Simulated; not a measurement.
Defect migration in bixbyite In2O3: interstitial H, charge state -1. The step: several atoms move together, H the farthest; the atom moves 1.61 Å along (0.01, -0.01, -0.16) of the unit cell; the moving atom starts with neighbours In at 2.16; O at 0.98, O at 2.05 Å and ends with In at 2.16; O at 0.98, O at 2.05 Å. DFT values are from the program (plane-wave PAW, 420 eV unless said) in a cell of 80 host sites, spin-restricted, static, with no finite-size correction. The charge state is imposed; whether it is stable for some Fermi level was not computed. H is bonded to O like a proton, and the two extra electrons sit in the lowest conduction band of the host, so this is in effect H+ in a heavily electron-doped cell, not a hydride ion. Sites that were not tried may lie lower. The start lies 0.62 eV above the lowest site run (PBE). For the PBE band: the saddle point's order was not checked.

```tsv
Level	Forward barrier (eV)	Cost of the band or of the saddle's single point
CHGNet universal potential (has no charge state), its own band	0.29	-
PBE, one k-point at (0.250, 0.250, 0.250), band relaxed	0.36	about 19 core-minutes (a rough figure)
PBE, a 2×2×2 k-point mesh shifted by half a step, same geometries	0.37	roughly 2.3 core-minutes
r2SCAN at 500 eV, one k-point at (0.250, 0.250, 0.250), same geometries	[?]	very roughly 70 core-seconds
```

Task: Some entries are withheld; supply them.

Result: 
- r2SCAN at 500 eV, one k-point at (0.250, 0.250, 0.250), same geometries, Forward barrier (eV): 0.41

The program is an electronic-structure code.
